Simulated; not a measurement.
# WC: tensor shear ε_xz = +0.57 %

Consider WC (space group P-6m2, No. 187; a = 2.922 Å, c = 2.846 Å; relaxed with 0.1 eV smearing). Axes: x lies along a and z along c of the hexagonal cell.

One thing is altered: a pure shear with ε_xz = ε_zx = 0.0057, atoms relaxed at fixed cell.

Computed with PBE (PAW; 420 eV plane waves; scalar-relativistic without spin-orbit coupling). Γ-centred 23×23×20 mesh, Fermi–Dirac width 0.1 eV.

| quantity | base | changed | shift |
|---|---|---|---|
| volume per atom | 10.53 Å³ | 10.53 Å³ | 0.00 Å³ |
| space group | P-6m2 (No. 187) | C2 (No. 5) | – |
| shortest interatomic distance | 4.171 bohr | 4.151 bohr | -0.020 bohr |
| energy relative to the base (free energy F) | 0 meV/atom | +1.3 meV/atom | +1.3 meV/atom |
| pressure (mean of the normal stresses, compression positive) | 0.0 GPa | 0.1 GPa | +0.1 GPa |
| band gap | zero | zero | – |
| stress (xx, yy, zz, yz, xz, xy; compression positive) | – | (0.1, 0.0, 0.1, 0.0, -3.4, 0.0) GPa | – |

Final structure:

```
CELL_PARAMETERS angstrom
      2.92246     0.00000     0.01666
     -1.46123     2.53092    -0.00833
      0.01622     0.00000     2.84619
ATOMIC_POSITIONS crystal
  W  0.00000 0.00000 0.00000
  C  0.33333 0.66667 0.50000
```

Cost of the whole job for the changed cell (relaxation, final SCF and bands): very roughly 80 core-seconds.

The cells carry an imposed strain or load. Stability against distortions was not tested. All final runs are without spin polarisation.
